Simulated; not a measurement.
## A computed series for K2Sn2O3: element substitutions

The parent structure is K₂Sn₂O₃ (space group R-3m, No. 166; a = 6.022 Å, c = 14.089 Å (hexagonal axes)).

Each row replaces one element on all its sites; cell and atoms are relaxed.

Method: PBEsol/PAW, no SOC.

| change | density | c/a ratio |
|---|---|---|
| base | 4.09 g/cm³ | 2.340 |
| Sn → Al | 2.14 g/cm³ | 2.632 |
| Sn → Sb | 4.65 g/cm³ | 2.368 |
| O → F | 4.48 g/cm³ | 2.547 |

Stability against distortions was not tested. As relaxed here, K2Al2O3, K2Sb2O3 and K2Sn2F3 are hypothetical phases, not in the database extracts checked. The final runs are not spin-polarised. An odd electron count without spin: K2Sn2F3.
